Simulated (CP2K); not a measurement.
**A self-consistent single point of AgCO₃ (R-3c, 10 atoms in the cell) with CP2K**

Level of theory: LDA (Pade form), GPW, DZVP-MOLOPT-SR-GTH basis, GTH-PADE potentials (GTH_POTENTIALS) in CP2K.

Input:

```
&GLOBAL
  PROJECT run
  RUN_TYPE ENERGY_FORCE
  PRINT_LEVEL MEDIUM
&END GLOBAL
&FORCE_EVAL
  METHOD Quickstep
  STRESS_TENSOR ANALYTICAL
  &DFT
    BASIS_SET_FILE_NAME BASIS_MOLOPT
    POTENTIAL_FILE_NAME GTH_POTENTIALS
    &QS
      METHOD GPW
      EPS_DEFAULT 1E-10
    &END QS
    &MGRID
      CUTOFF 500
      REL_CUTOFF 40
      NGRIDS 5
    &END MGRID
    &SCF
      SCF_GUESS ATOMIC
      EPS_SCF 1E-7
      MAX_SCF 100
      ADDED_MOS 11
      &DIAGONALIZATION
        ALGORITHM STANDARD
      &END DIAGONALIZATION
      &MIXING
        METHOD BROYDEN_MIXING
        ALPHA 0.3
        NBUFFER 8
        BETA 1.5
      &END MIXING
      &SMEAR ON
        METHOD FERMI_DIRAC
        ELECTRONIC_TEMPERATURE [K] 1160.45
      &END SMEAR
    &END SCF
    &KPOINTS
      SCHEME MONKHORST-PACK 4 4 4
      GAMMA_CENTERED T
    &END KPOINTS
    &XC
      &XC_FUNCTIONAL PADE
      &END XC_FUNCTIONAL
    &END XC
    &PRINT
      &MO
        EIGENVALUES T
        OCCUPATION_NUMBERS T
        NDIGITS 8
        FILENAME mo
        &EACH
          QS_SCF 0
        &END EACH
        ADD_LAST NUMERIC
      &END MO
      &MULLIKEN ON
      &END MULLIKEN
    &END PRINT
  &END DFT
  &SUBSYS
    &CELL
      A 6.03125100 0.00000000 0.00000000
      B 3.98636700 4.52602100 0.00000000
      C 3.98636700 1.80106500 4.15223200
      PERIODIC XYZ
    &END CELL
    &COORD
      SCALED
      Ag       0.50000000     0.50000000     0.50000000
      Ag       0.00000000     0.00000000     0.00000000
      C        0.75000000     0.75000000     0.75000000
      C        0.25000000     0.25000000     0.25000000
      O        0.75000000     0.49082500     0.00917500
      O        0.25000000     0.50917500     0.99082500
      O        0.00917500     0.75000000     0.49082500
      O        0.99082500     0.25000000     0.50917500
      O        0.49082500     0.00917500     0.75000000
      O        0.50917500     0.99082500     0.25000000
    &END COORD
    &KIND Ag
      BASIS_SET DZVP-MOLOPT-SR-GTH-q11
      POTENTIAL GTH-PADE-q11
    &END KIND
    &KIND C
      BASIS_SET DZVP-MOLOPT-SR-GTH-q4
      POTENTIAL GTH-PADE-q4
    &END KIND
    &KIND O
      BASIS_SET DZVP-MOLOPT-SR-GTH-q6
      POTENTIAL GTH-PADE-q6
    &END KIND
  &END SUBSYS
  &PRINT
    &FORCES ON
    &END FORCES
    &STRESS_TENSOR ON
    &END STRESS_TENSOR
  &END PRINT
&END FORCE_EVAL
```

Output (repeated stretches shortened):

```
 GLOBAL| Method name                                                        CP2K
 GLOBAL| Project name                                                        run
 GLOBAL| Run type                                                   ENERGY_FORCE

 CELL| Volume [angstrom^3]:                                           113.345838
 CELL| Vector a [angstrom]:       6.031     0.000     0.000   |a| =     6.031251
 CELL| Vector b [angstrom]:       3.986     4.526     0.000   |b| =     6.031251
 CELL| Vector c [angstrom]:       3.986     1.801     4.152   |c| =     6.031251
 CELL| Angle (b,c), alpha [degree]:                                    48.627486
 CELL| Angle (a,c), beta  [degree]:                                    48.627486
 CELL| Angle (a,b), gamma [degree]:                                    48.627487
 CELL| Numerically orthorhombic:                                              NO
 CELL| Periodicity                                                           XYZ

 DFT| Spin restricted Kohn-Sham (RKS) calculation                            RKS
 DFT| Multiplicity                                                             1
 DFT| Number of spin states                                                    1
 DFT| Charge                                                                   0
 DFT| XC density smoothing                                                  NONE
 DFT| XC derivatives                                                          PW

 QS| Method:                                                                 GPW
 QS| Density plane wave grid type                        NON-SPHERICAL FULLSPACE
 QS| Number of grid levels:                                                    5
 QS| Density cutoff [a.u.]:                                                250.0
 QS| Multi grid cutoff [a.u.]: 1) grid level                               250.0
   [... lines left out ...]
 BRILLOUIN| Wavefunction type                                            COMPLEX
 BRILLOUIN| List of Kpoints [2 Pi/Bohr]                                       36
 BRILLOUIN| Number           Weight            X              Y              Z
 BRILLOUIN|     1           0.03125       -0.25000       -0.25000       -0.25000
 BRILLOUIN|     2           0.03125       -0.25000       -0.25000        0.00000
 BRILLOUIN|     3           0.03125       -0.25000       -0.25000        0.25000
   [... 33 lines left out ...]
 *******************************************************************************

 Extrapolation method: initial_guess

 Re-scaling the density matrix to get the right number of electrons
                  # Electrons              Trace(P)               Scaling factor
                           66                66.000                        1.000

 Number of electrons:                                                         66
 Number of occupied orbitals:                                                 33
 Number of molecular orbitals:                                                44

 Number of orbital functions:                                                154
 Number of independent orbital functions:                                    154
 SCF WAVEFUNCTION OPTIMIZATION

  Step     Update method      Time    Convergence         Total energy    Change
     1 NoMix/Diag. 0.30E+00      -     1.06667302      -181.5300470987 -1.82E+02
     2 Broy./Diag. 0.30E+00      -     0.13515998      -177.0335266145  4.50E+00
     3 Broy./Diag. 0.30E+00      -     0.17355136      -180.4844214903 -3.45E+00
     4 Broy./Diag. 0.30E+00      -     0.03260349      -182.1394376809 -1.66E+00
     5 Broy./Diag. 0.30E+00      -     0.03076444      -181.1675429579  9.72E-01
     6 Broy./Diag. 0.30E+00      -     0.00639025      -181.3320584763 -1.65E-01
     7 Broy./Diag. 0.30E+00      -     0.00574425      -181.3770042067 -4.49E-02
   [... 8 lines left out ...]
    16 Broy./Diag. 0.30E+00      -     0.00000058      -181.3965033356  1.20E-05
    17 Broy./Diag. 0.30E+00      -     0.00000025      -181.3965055153 -2.18E-06
    18 Broy./Diag. 0.30E+00      -     0.00000014      -181.3965057527 -2.37E-07
    19 Broy./Diag. 0.30E+00      -     0.00000014      -181.3965089361 -3.18E-06
    20 Broy./Diag. 0.30E+00      -     0.00000002      -181.3965115876 -2.65E-06
  *** SCF run converged in    20 steps ***

  Electronic density on regular grids:        -65.9999999915        0.0000000085
  Core density on regular grids:               65.9999999953       -0.0000000047
  Total charge density on r-space grids:        0.0000000038
  Total charge density g-space grids:           0.0000000038

  Overlap energy of the core charge distribution:               0.00000076965930
  Self energy of the core charge distribution:               -391.71621348180099
  Core Hamiltonian energy:                                    118.95707809722643
  Hartree energy:                                             126.77396234339234
  Exchange-correlation energy:                                -35.40509807998549
  Electronic entropic energy:                                  -0.00624123622414
  Fermi energy:                                                 0.12559521522709

  Total energy:                                              -181.39651158758716
  Total energy (extrapolated to T->0):                       -181.39339096947509

                     Mulliken Population Analysis

 #  Atom  Element  Kind  Atomic population                           Net charge
       1     Ag       1         10.543570                              0.456430
       2     Ag       1         10.543586                              0.456414
       3     C        2          3.741084                              0.258916
       4     C        2          3.741084                              0.258916
       5     O        3          6.238446                             -0.238446
       6     O        3          6.238446                             -0.238446
       7     O        3          6.238446                             -0.238446
       8     O        3          6.238446                             -0.238446
       9     O        3          6.238446                             -0.238446
      10     O        3          6.238446                             -0.238446
 # Total charge                             66.000000                  0.000000

 ENERGY| Total FORCE_EVAL ( QS ) energy [hartree]           -181.396511207473964

   [... lines left out ...]
 FORCES|      1 -2.54054305E-09 -3.48989873E-09  9.40791206E-09   1.03509691E-08
 FORCES|      2  1.58263406E-08  1.35537692E-09 -6.27212554E-09   1.70777535E-08
 FORCES|      3 -2.88683476E-06 -1.35649332E-06 -1.03638630E-06   3.35380167E-06
 FORCES|      4  2.87355913E-06  1.36905458E-06  1.04800273E-06   3.35111359E-06
 FORCES|      5 -1.34529273E-04  5.29321437E-04 -9.92898324E-04   1.13319301E-03
 FORCES|      6  1.34532468E-04 -5.29330772E-04  9.92893112E-04   1.13319318E-03
 FORCES|      7 -6.14413272E-04  3.61991856E-04  8.80888762E-04   1.13336084E-03
 FORCES|      8  6.14411788E-04 -3.61983350E-04 -8.80902739E-04   1.13336818E-03
 FORCES|      9  3.08509017E-04 -1.09033303E-03 -1.84348675E-05   1.13328892E-03
 FORCES|     10 -3.08510636E-04  1.09032348E-03  1.84393442E-05   1.13328024E-03
 FORCES| Sum     1.02271957E-10  4.48044327E-11  4.02207747E-11
 FORCES| Total atomic force                                       1.18678984E-10

 STRESS| Analytical stress tensor [bar]
 STRESS|                        x                   y                   z
 STRESS|      x       -3.71747342834E+04   4.66122300964E+03   3.05905456513E+03
 STRESS|      y        4.66122300964E+03  -4.53861577316E+04   1.38228522427E+03
 STRESS|      z        3.05905456513E+03   1.38228522427E+03  -4.65845721300E+04
 STRESS| 1/3 Trace                                            -4.30484880484E+04
```

The run converged in 20 iterations.

The starting cell comes from a database of computed structures (which also holds hypothetical and non-ambient phases and stackings), without a prior relaxation at this level. Values carry the incompleteness of an atom-centred basis. With a pressure of about -4 GPa the cell is away from its equilibrium volume at this level. The run gives no clean gap (levels at the Fermi energy touch, overlap or are partly filled at this smearing), which alone does not show that the compound is a metal. The run is also spin-restricted: silver is formally Ag(II) here, with an open d⁹ shell, and states with moments on silver, which could lie lower and open a gap, were not tried.

Cost on one core of a shared machine: roughly 2 min.
